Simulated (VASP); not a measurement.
## ZnS: stress against strain

ZnS (zinc blende, F-43m, 18.594 Å³/atom and stress up to 0.13 GPa in the relaxed cell, cube axes along x, y and z) under an equal strain ε along x and y, with z held. LDA in VASP (plane waves, PAW), 480 eV, 10×10×10 Γ-centred mesh, Gaussian smearing 0.05 eV; ions are relaxed, or left where forces stay under 0.02 eV/Å, within the symmetry of each cell. Against the start cell, which lies near the measured one, the relaxed cell differs by -6.1 % in volume; the values below rest on it. Stress is positive for a compressed cell.

Here s stands for strain and y for stress xx.

| strain (%) | stress xx (GPa) |
|---|---|
| -3.00 | ? |
| -1.50 | 3.17 |
| -1.00 | 2.11 |
| -0.50 | 1.10 |
| 0.00 | 0.13 |
| 0.50 | -0.79 |
| 1.00 | -1.68 |
| 1.50 | -2.52 |

Q: Fit y against s with a straight line, and predict the withheld value at s = -3.00.

A: Means: s 0, y 0.217. About the means, the sum of products is -13.270 and the sum of squares of s is 7.0000; the slope is their ratio. Least squares gives y = 0.217 - 1.8957·s. Residuals (row less fit): 0.109, -0.003, -0.065, -0.087, -0.059, -0.001, 0.107; standard error 0.088 (degrees of freedom: 5). The slope gives the elastic constants C11 + C12 = 190 ± 3 GPa (± standard error of the fit, which holds the terms cut off). At the withheld row, y = 0.217 - 1.8957 × (-3.0) = 5.904 GPa. The calculation gives 6.62 GPa, 0.716 GPa above the prediction (7.8 % of the range of y in the table). The row lies outside the fitted rows, so this is an extrapolation. From the scatter of the fitted rows alone, a prediction at this place has a standard error of 0.137 GPa, so the miss is 5.2 times that.

A polynomial of degree 2 through the 12 other runs of the series gives 6.59 there, so most of the miss is curvature that the fit leaves out. Rows are the converged runs of the series near zero and its far end, less any whose ions stayed unrelaxed beside relaxed ones; series whose fitted rows scatter by over a few per cent of the range, as at a crossing or softening among them, aren't shown in this form. Most that stay on the fit to the last digits aren't either.
